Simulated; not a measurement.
## Ti on the 1x1 (110) surface of 3C silicon carbide (cut with top plane C + Si), one in a 2x2 cell, started at the site 'over C at depth 1.5 Å'

Host crystal: 3C silicon carbide, with a band gap (PBE, scalar-relativistic without spin-orbit coupling).

These are PBE (plane waves to 420 eV, PAW) values and carry that method's errors.

Slab: 49 atoms, 7.7 Å thick at the start under the adsorbate (thin: gaps and levels are the slab's own); k 3x3x1, smearing 0.01 eV, dipole-corrected; 24 atoms held, the rest relaxed; start symmetry kept, larger cells not searched; spin-polarised, ending with about 0.2 μB a cell; orders that need a larger cell were not tried, no spin-orbit, no U, no dispersion correction. At the end it is bonded to 3 C + 4 Si. In PBE it is, or lies within 0.03 eV of, the lowest of the starts that converged.

```yaml
adsorption energy against an atom of hcp Ti: -0.010 eV
change_of_the_step_from_the_bottom_to_the_top_vacuum_level_against_the_clean_slab: -1.31 eV
energy_released_by_relaxation: 3.48 eV
height of the binding atom over the mean of the host atoms within 0.3 Å of the top one: 0.586 Å
magnetic_moment_of_the_cell: 0.22 μB
nearest_host_atoms_of_the_binding_atom: C at 2.02 Å, C at 2.02 Å, C at 2.26 Å
largest_move_of_a_host_atom: 0.45 Å
note: in the relaxation the adsorbate left its starting site by 1.0 Å
cost: around 27 core-minutes (rough)
```

A negative adsorption energy means that the adsorbate is more stable on the surface than in its reference.
